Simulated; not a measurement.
**Unnamed-code run on Hf (P-3m1, 2 atoms in the cell): self-consistent single point**

Level of theory: PBE (plane waves, PAW; the unnamed code).

This input was run:

Unnamed-code input:
```yaml
# Hf
crystal:
  lattice:
    - [1.602975, -2.776434, 0.000000]
    - [1.602975, 2.776434, 0.000000]
    - [0.000000, 0.000000, 5.075250]
  atoms:
    - { symbol: Hf, position: [0.333333, 0.666667, 0.259852] }
    - { symbol: Hf, position: [0.666667, 0.333333, 0.750000] }
basis:
  ecutwfc: 420.0
kpoints:
  mp_grid: { grid: [12, 12, 7] }
hamiltonian:
  xc: pbe
  pseudopotentials: { kind: paw }
scf:
  occupations: { method: fermi_dirac, width: 0.1 }
output:
  forces: true
  eigenvalues: true
  stress: true
```

The program printed (abridged):

```
WARN the atoms were moved onto the symmetric positions of the space group found under crystal.symmetry.tolerance 1.0e-5 (fractional …
WARN dft: RAYON_NUM_THREADS=1 ignored (pool sized by the plan → 1); use --threads N
Pseudopotentials: kind: paw
Pseudopotential: Hf, paw, valence charge 26
Crystal: 2 atoms, lattice volume = 45.175 Å³
Basis set: ecut = 420 eV, 881 PW (Γ), exchange–correlation on 48×48×72 points (8 copies of the dense FFT grid, shifted against one another)
Bands: 32, of which v1, the nominal top of the filled ones, is band 26 counted from 1 (25 counted from 0)
Symmetry: 12 space group operations
Space group: P-3m1 (ITA 164), of the structure as read, at distance tolerance 3.6e-5 Å
k-points: 112 of 1008
Initial density: superposition of atomic densities (neutral atoms: chi_scale 0, normalization atom), corrected by the library's trained network
Initial wavefunctions: pseudopotential atomic-orbital guess
Eigensolver: davidson
Functional: x = pbe(κ = 0.804, μ = 0.2195149727645171), c = pbe(β = 0.06672455060314922)
SCF iter   1: F=—  HF=-31442.745929 eV  |F-HF|=—  |Δ(HF+E_count)|=         —  Δρ=2.97e-3  dr2=2.54e-3  ethr=1.77e-3  ⟨swp⟩=4.5  Hψ=11806  notcnv=0
all-band conjugate gradients solve this SCF's bands
preconditioner: auto → Kerker (q_TF=auto, 2.793 Å⁻¹)
SCF iter   2: F=—  HF=-31442.746219 eV  |F-HF|=—  |Δ(HF+E_count)|=   2.90e-4  Δρ=1.87e-3  dr2=1.13e-3  ethr=4.88e-6  ⟨swp⟩=2.1  Hψ=5302  notcnv=0
SCF iter   3: F=—  HF=-31442.746381 eV  |F-HF|=—  |Δ(HF+E_count)|=   1.61e-4  Δρ=2.98e-4  dr2=3.87e-5  ethr=2.17e-6  ⟨swp⟩=2.5  Hψ=5380  notcnv=0
SCF iter   4: F=—  HF=-31442.746372 eV  |F-HF|=—  |Δ(HF+E_count)|=   8.17e-6  Δρ=1.63e-4  dr2=7.38e-6  ethr=7.44e-8  ⟨swp⟩=2.1  Hψ=6562  notcnv=0
SCF iter   5: F=—  HF=-31442.746370 eV  |F-HF|=—  |Δ(HF+E_count)|=   2.86e-6  Δρ=5.94e-5  dr2=1.02e-6  ethr=1.42e-8  ⟨swp⟩=2.0  Hψ=5630  notcnv=0
SCF iter   6: F=-31442.746370 eV  HF=-31442.746370 eV  |F-HF|=1.10e-8  |Δ(HF+E_count)|=   4.16e-7  Δρ=1.52e-5  dr2=8.56e-8  ethr=1.92e-10  ⟨swp⟩=4.8  Hψ=18740  notcnv=0
SCF 1 converged in 6 iterations: F = -31442.746370 eV  dr2 = 8.56e-8
SCF converged after 6 iterations
Free energy (F): -31442.746370 eV
Harris-Foulkes:  -31442.746370 eV  (|F-HF|=1.10e-8)
Internal energy: -31442.690692 eV  (E = F + TS)
E sigma→0 (E₀):  -31442.718531 eV
Entropy (-TS):   -0.055678 eV (-27.839 meV/atom)
Fermi energy:    19.683213 eV
--- Per-component energies (eV) ---
  E_band       = 60.710472
  E_kinetic    = 847.848818
  E_local      = -10199.883099  (includes V_loc(G=0)·N_el)
  E_nonlocal   = -2488.750686
  E_hartree    = 4794.816766
  E_xc         = -600.088299
  E_vxc        = -532.199245  (∫ρ·V_xc dr)
  E_paw        = -13855.511543  (= ΣΔE_a)
  E_vpaw       = 2844.069712  (= ΣTr[D̂ρ^β])
  E_aug_tail   = -0.000002  (compensation charges beyond the density's cutoff)
  E_ewald      = -9941.122646
  E_smearing   = -0.055678  (= −TS)
  E_closure    = -0.000000  (closes the sum)
  Σ components = -31442.746370   (vs F -31442.746370, Δ=0.00e0)
--- Forces (eV/Å), atoms counted from 1 ---
  atom   1  Hf    -0.00000000    -0.00000000    -0.17411083
  atom   2  Hf     0.00000000     0.00000000     0.17411083
  max |Σ_I F_I| component: 7.40e-17 eV/Å
--- Stress (GPa, compression-positive) ---
       -0.138521      -0.000000       0.000000
        0.000000      -0.138521       0.000000
        0.000000       0.000000       0.040031
  P = ⅓ Tr σ = -0.0790 GPa (-0.790 kbar)
  The stress holds the Pulay correction. Without it, at fixed plane waves, as pw.x and ABINIT print it: P = -0.1234 GPa
--- Band table (eV; the first three rows and the last of 112) ---
  k-point 0: bands = ["-42.2386", "-42.1695", "-11.3629", "-10.6460", "-10.6460", "-10.5202", "-10.5202", "-10.5175", "7.7936", "7.8250", "7.8264", "7.8264", "7.8274", "7.8274", "7.8321", "7.8397", "7.8397", "7.8474", "7.8659", "7.8659", "7.9044", [...]
  k-point 1: bands = ["-42.2353", "-42.1729", "-11.3241", "-10.6400", "-10.6400", "-10.5617", "-10.5263", "-10.5263", "7.7942", "7.8169", "7.8169", "7.8261", "7.8291", "7.8319", "7.8319", "7.8419", "7.8419", "7.8483", "7.8690", "7.8690", "7.9046", [...]
  k-point 2: bands = ["-42.2262", "-42.1821", "-11.2145", "-10.6835", "-10.6233", "-10.6233", "-10.5433", "-10.5433", "7.7965", "7.8109", "7.8109", "7.8189", "7.8227", "7.8227", "7.8333", "7.8483", "7.8542", "7.8542", "7.8727", "7.8727", "7.9051", [...]
  k-point 111: bands = ["-42.1653", "-42.1653", "-11.1619", "-11.1619", "-10.9995", "-10.9277", "-10.6571", "-10.6571", "7.8185", "7.8261", "7.8261", "7.8294", "7.8357", "7.8357", "7.8392", "7.8452", "7.8452", "7.8487", "7.8487", "7.8490", "7.8869", [...]
```

The run converged in 6 iterations.

The starting cell has typed, rounded lattice constants, without a prior relaxation at this level. Its lattice was rescaled by up to half a per cent. One atom was moved a little off its site on purpose. Spin-orbit coupling is off. The unnamed code's pressure includes its estimate of the finite-basis (Pulay) stress.
